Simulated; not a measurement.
Worked example: zone-centre phonon calculation of KLaS2 (R-3m, 4 atoms in the cell).

Method: LDA (PW92), default PAW files made with PBE (plane waves).

```xyz
4
Lattice="2.1392 1.2351 7.2794 -2.1392 1.2351 7.2794 0.0000 -2.4702 7.2794" Properties=species:S:1:pos:R:3 pbc="T T T"
K      0.0000     0.0000    10.9191
La     0.0000     0.0000     0.0000
S      0.0000     0.0000    16.0888
S      0.0000     0.0000     5.7494
```

Reference input (self-consistent single point, DFT, LDA (PW92), plane waves, default PAW files made with PBE): basis.ecutwfc = 420 eV; kpoints.mp_grid.grid = 7 7 7; hamiltonian.xc = lda; hamiltonian.pseudopotentials = {kind: paw} (the program's default PAW files); scf.occupations.method = fermi_dirac; scf.occupations.width = 0.02 eV. This run's input differs from it in these lines:

Input:
```diff
@@ -19,7 +19,8 @@
 scf:
-  occupations: { method: fermi_dirac, width: 0.02 }
-output:
-  forces: true
-  eigenvalues: true
-  stress: true
+  occupations: { method: fixed }
+  convergence: { dr2_threshold: 1.0e-07 eV }
+phonons:
+  method: dfpt
+  dielectric: true
+  rigid_motions: translations
```

Output (repeated stretches shortened):

```
SCF iter   1: F=—  HF=-9319.193143 eV  |F-HF|=—  |Δ(HF+E_count)|=         —  Δρ=6.10e-3  dr2=5.74e-2  ethr=1.77e-3  ⟨swp⟩=4.5  Hψ=8453  notcnv=0  defer=68
all-band conjugate gradients solve this SCF's bands
preconditioner: auto → Resta (q_TF=auto, 2.203 Å⁻¹)
SCF iter   2: F=—  HF=-9319.179357 eV  |F-HF|=—  |Δ(HF+E_count)|=   1.38e-2  Δρ=2.70e-3  dr2=6.52e-3  ethr=1.79e-4  ⟨swp⟩=3.1  Hψ=4103  notcnv=0  defer=184
SCF iter   3: F=—  HF=-9319.177870 eV  |F-HF|=—  |Δ(HF+E_count)|=   1.49e-3  Δρ=1.16e-3  dr2=1.43e-3  ethr=2.04e-5  ⟨swp⟩=2.6  Hψ=3672  notcnv=0  defer=200
SCF iter   4: F=—  HF=-9319.177587 eV  |F-HF|=—  |Δ(HF+E_count)|=   2.82e-4  Δρ=1.35e-4  dr2=2.27e-5  ethr=4.46e-6  ⟨swp⟩=2.4  Hψ=2689  notcnv=0  defer=29
SCF iter   5: F=—  HF=-9319.177418 eV  |F-HF|=—  |Δ(HF+E_count)|=   1.70e-4  Δρ=3.76e-5  dr2=1.80e-6  ethr=7.09e-8  ⟨swp⟩=2.0  Hψ=2663  notcnv=0  defer=5
SCF iter   6: F=-9319.177419 eV  HF=-9319.177419 eV  |F-HF|=1.66e-8  |Δ(HF+E_count)|=   1.13e-6  Δρ=6.38e-6  dr2=7.08e-8  ethr=3.13e-10  ⟨swp⟩=10.3  Hψ=17561  notcnv=0
SCF 1 converged in 6 iterations: F = -9319.177419 eV  dr2 = 7.08e-8
DFPT response loops at Γ: preconditioner auto → Resta (q_TF=auto, 2.203 Å⁻¹)  ε∞=4.9 (no band partly filled) …
── the response to a field inside a basis, on 8×8×8 k-points: an SCF that follows is theirs, and a resumed run solves both again ──
Crystal: 4 atoms, lattice volume = 115.398 Å³
Bands: 17, of which v1, the nominal top of the filled ones, is band 16 counted from 1 (15 counted from 0)
k-points: 60 of 512
Initial density: handed on by an earlier stage of this run
Initial wavefunctions: pseudopotential atomic-orbital guess (no wavefunctions were taken with the density)
Eigensolver: Dense (60 Hₖ)
   [... lines left out ...]
Free energy (F): -9319.177419 eV
Fermi energy:    4.887419 eV
   [... lines left out ...]
        135.86      1             3.1555
   [... 5 lines left out ...]
  optical modes at Γ + LO–TO along q̂ = [0.0000, 0.0000, 1.0000]:
      ω (cm⁻¹)  modes    IR ((D/Å)²/amu)
         87.24      2             0.0074
        155.73      2            29.5005
        160.24      1             0.6374
        179.70      2             0.0000
        229.48      1             0.0000
        261.02      1             6.3508
```

The first SCF converged in 6 iterations; with a second SCF, for the response to a field, the run took 9 in all. 

Summary of the result:
* **Free energy E − TS (on the zero of these files)**: -9319.1774 eV
* **Top of the valence band (on the code's own zero)**: 4.89 eV
* **Gap on the k-point mesh**: 2.52 eV
* **Zone-centre frequencies (cm⁻¹; negative means imaginary)**: 0, 0, 0, 87, 87, 136, 156, 156, 180, 180, 207, 229
* **ε∞ at this k-point mesh, which may be far from converged in small-gap cells (xx, yy, zz)**: 5.31, 5.31, 4.00
* **Born charges at this mesh (mean of the diagonal, e)**: K 1.24, La 3.63, S -2.43, S -2.43

The starting cell comes from a database of computed structures (which also holds hypothetical and non-ambient phases and stackings), without a prior relaxation at this level. Its lattice was rescaled by up to half a per cent. The frequencies listed for the zone centre hold no LO-TO term.

Cost on one core of a shared machine: roughly 8 min.
